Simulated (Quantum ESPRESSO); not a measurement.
**Sensitivity of a calculation on Y2NiB10 (Pbam, 26 atoms in the cell) to its settings**

```
Y2NiB10
1.0
    5.53692     0.00000     0.00000
    0.00000    11.05920     0.00000
    0.00000     0.00000     4.14147
Y Ni B
4 2 20
Direct
  0.18517   0.36265   0.50000
  0.81483   0.63735   0.50000
  0.68517   0.13735   0.50000
  0.31483   0.86265   0.50000
  0.00000   0.00000   0.00000
  0.50000   0.50000   0.00000
  0.37338   0.04089   0.00000
  0.62662   0.95911   0.00000
  0.87338   0.45911   0.00000
  0.12662   0.54089   0.00000
  0.33907   0.19861   0.00000
  0.66093   0.80139   0.00000
  0.83907   0.30139   0.00000
  0.16093   0.69861   0.00000
  0.02738   0.18586   0.00000
  0.97262   0.81414   0.00000
  0.52738   0.31414   0.00000
  0.47262   0.68586   0.00000
  0.19966   0.11433   0.30131
  0.80034   0.88567   0.69869
  0.80034   0.88567   0.30131
  0.19966   0.11433   0.69869
  0.69966   0.38567   0.69869
  0.30034   0.61433   0.30131
  0.30034   0.61433   0.69869
  0.69966   0.38567   0.30131
```

Base run A: PBEsol, SSSP 1.1.2 efficiency (PBE) pseudopotentials (Quantum ESPRESSO 7.5), self-consistent single point.

Its settings: ecutwfc = 50 Ry; ecutrho = 400 Ry; occupations = smearing; smearing = mp; degauss = 0.0099958 Ry; input_dft = pbesol; potentials = {Y: Y_pbe_v1.uspp.F.UPF, Ni: ni_pbe_v1.4.uspp.F.UPF, B: b_pbe_v1.4.uspp.F.UPF}; K_POINTS = automatic 3 2 4 0 0 0; conv_thr = 1e-10 Ry.

The starting cell comes from a database of computed structures (which also holds hypothetical and non-ambient phases and stackings), without a prior relaxation at this level. Spin polarisation is off except in run H. In the base run, with a pressure of about -3 GPa the cell is away from its equilibrium volume at this level. Without a gap this mesh is coarse (it stands for a supercell whose shortest vector is 17 Å).

ΔF is the free energy per atom less that of run A. A dash stands where there is no value to compare (another energy zero or no entropy term, no result, no spin, no clean gap, or a mesh too coarse for one). Absolute energies have different zeros for different potentials, functionals, Hubbard and dispersion terms and are not compared across them.

```json
[
 {"run": "A", "change": "base", "ΔF (meV/atom)": "0.00", "pressure (GPa)": "-3.23", "largest force (eV/Å)": "0.064", "k-points": "12"},
 {"run": "B", "change": "ecutwfc: 50 Ry → 100 Ry; ecutrho: 400 Ry → default; input_dft: pbesol → default; pseudopotentials: {Y: Y_pbe_v1.uspp.F.UPF, Ni: ni_pbe_v1.4.uspp.F.UPF, B: b_pbe_v1.4.uspp.F.UPF} → {Y: Y.upf, Ni: Ni.upf, B: B.upf}", "ΔF (meV/atom)": "–", "pressure (GPa)": "-2.13", "largest force (eV/Å)": "0.084", "k-points": "12"},
 {"run": "C", "change": "ecutrho: 400 Ry → 250 Ry", "ΔF (meV/atom)": "0.03", "pressure (GPa)": "-3.23", "largest force (eV/Å)": "0.064", "k-points": "12"},
 {"run": "D", "change": "K_POINTS: automatic 3 2 4 0 0 0 → automatic 2 1 3 0 0 0", "ΔF (meV/atom)": "-13.5", "pressure (GPa)": "-3.65", "largest force (eV/Å)": "0.193", "k-points": "4"},
 {"run": "E", "change": "nosym: default → true", "ΔF (meV/atom)": "0.00", "pressure (GPa)": "-3.23", "largest force (eV/Å)": "0.064", "k-points": "14"},
 {"run": "F", "change": "ecutwfc: 50 Ry → 75 Ry; ecutrho: 400 Ry → 600 Ry", "ΔF (meV/atom)": "-4.2", "pressure (GPa)": "-3.17", "largest force (eV/Å)": "0.066", "k-points": "12"},
 {"run": "G", "change": "degauss: 0.0099958 Ry → 0.002205 Ry; K_POINTS: automatic 3 2 4 0 0 0 → automatic 5 3 7 0 0 0", "ΔF (meV/atom)": "-1.57", "pressure (GPa)": "-3.32", "largest force (eV/Å)": "0.049", "k-points": "24"},
 {"run": "H", "change": "parallel starting moments; nspin: default → 2", "ΔF (meV/atom)": "0.00", "pressure (GPa)": "-3.23", "largest force (eV/Å)": "0.064", "k-points": "12"}
]
```

Run F against A: The free energy goes down by 4.2 meV/atom, the pressure hardly changes (-3.23 to -3.17 GPa) and the largest force moves little (0.064 to 0.066 eV/Å).

Run B against A: The functional is still PBEsol, now taken from the potentials, which are PseudoDojo fully relativistic norm-conserving (PBEsol) ones. The pressure goes from -3.23 to -2.13 GPa and the largest force goes from 0.064 to 0.084 eV/Å.
